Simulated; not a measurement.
The reference is an 8-atom supercell of BeO in the wurtzite structure (space group P6_3mc, No. 186; a = 2.712 Å, c = 4.405 Å) at its relaxed geometry.

(Cell as relaxed with PBE.)

Levels (PAW): PBE (420 eV, no spin-orbit coupling); r2SCAN (500 eV, spin-orbit coupling left out).

Each level relaxes its own structure.

It is then changed as follows: one Be atom is removed, atoms relaxed at fixed cell, starting from a slightly rattled geometry.

| quantity | PBE | r2SCAN |
|---|---|---|
| pressure | 6.4 GPa | 6.2 GPa |
| largest displacement of a host atom from its site in the perfect cell | 0.27 Å | 0.26 Å |

PBE's pressure lies 0.2 GPa above r2SCAN's. Neither level is exact; r2SCAN is the comparison here, not a measurement.

Other magnetic orders, which the real material may have, were not ruled out. In so small a cell the defect repeats every few ångströms: this is an ordered compound, not a dilute defect. The mesh was chosen for an insulator and is coarse for the gapless case.
